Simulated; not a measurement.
## Uncharged defects in MgO (rock salt)

Each row is a formation energy against the perfect crystal and the reservoirs in brackets; V_X is an empty X site, X_Y an X atom on a Y site, X_i an atom off the sites. Values in eV.

Computed with an electronic-structure code (plane waves, PAW), the program's default PAW set, cutoff 420 eV, 500 eV for r2SCAN. The structures are at rest with PBE, within the held lattices; other levels are single points on them. Neutral cells; Fermi-Dirac smearing of at most 0.10 eV in the solids, energies taken to zero width. The lattices are those relaxed with PBE, so at other levels the solids can be strained, which adds to the spread. Larger cells are relaxed from a start prepared with the learned potential CHGNet, on a coarser mesh till forces fall under 0.03 eV/Å, which some starts already meet. A dispersion term (D3(BJ), or D4 for r2SCAN) was computed beside these levels and is taken off wherever the name lacks it. The PAW files were made for PBE and serve at the other functionals too. Space groups of crystals are read within 0.01 Å. No zero-point or thermal terms. Cells are local rest points, mostly with their start's symmetry. No search over spin orders was made beyond those shown. The lone V_Mg was run without moments, though it leaves two holes on the oxygens around it, whose spins are parallel in the true ground state; a spin-polarised run may thus give a lower energy. No correction for cell size. Mesh and cell size may move defect energies by 0.1 eV or more. For some rows: the value holds for the reservoirs listed; other chemical potentials shift it. For some rows a cell is symmetric and got no random move, so less symmetric positions weren't tried.

| system | r2SCAN | PBEsol |
|---|---|---|
| N_O + V_Mg (64 sites; V_Mg amid 6 O; 2.0 Å apart; Mg (hcp); O2 (gas); N2 (gas)); parallel moments | 13.91 | 13.37 |
| V_Mg (64 sites; V_Mg amid 6 O; Mg (hcp)) | 9.28 | (withheld) |
| V_O (64 sites; V_O amid 6 Mg; O2 (gas)) | 7.32 | 6.71 |
| V_Mg + V_O (64 sites; V_Mg amid 6 O; V_O amid 6 Mg; 2.1 Å apart) | 4.15 | 3.94 |

Question: Fill in the missing entries.

Answer: 
- V_Mg (64 sites; V_Mg amid 6 O; Mg (hcp)), PBEsol: 8.54

The program is an electronic-structure code.
